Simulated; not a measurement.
## How far PBE and r2SCAN part for HfO2, uniaxial stress, 2 GPa tension along x

Base system: HfO2 in the fluorite structure (space group Fm-3m, No. 225; a = 5.098 Å). Axes: x, y, z lie along the cube axes.

(Cell as relaxed with PBE.)

Levels (PAW, earlier PAW set): PBE (420 eV, spin-orbit coupling left out); r2SCAN (500 eV, no SOC).

Each level relaxes its own structure.

| base | PBE | r2SCAN |
|---|---|---|
| volume per atom | 11.04 Å³ | 10.79 Å³ |
| lattice parameter a | 9.634 bohr | 9.560 bohr |
| band gap | 3.75 eV | 4.30 eV |

Now apply this change: uniaxial stress, 2 GPa tension along x; all other stress components relax to zero.

```json
[
 {"quantity": "shift of the gap caused by the change", "PBE": "-0.02 eV", "r2SCAN": "-0.02 eV"},
 {"quantity": "mean lateral Poisson ratio", "PBE": "0.15", "r2SCAN": "0.15"},
 {"quantity": "secant Young's modulus along x", "PBE": "510 GPa", "r2SCAN": "560 GPa"}
]
```

PBE's secant Young's modulus along x lies 49.0 GPa below r2SCAN's; the two agree on the shift of the gap caused by the change and mean lateral Poisson ratio. Neither level is exact; r2SCAN is the comparison here, not a measurement.

Spin-orbit coupling, missing from the scalar runs, can matter with Hf. Load acts through the strain it causes; cell and atoms are relaxed under it. Stability under load was not tested beyond the relaxation. This is not the structure that HfO2 has at room temperature and ambient pressure.
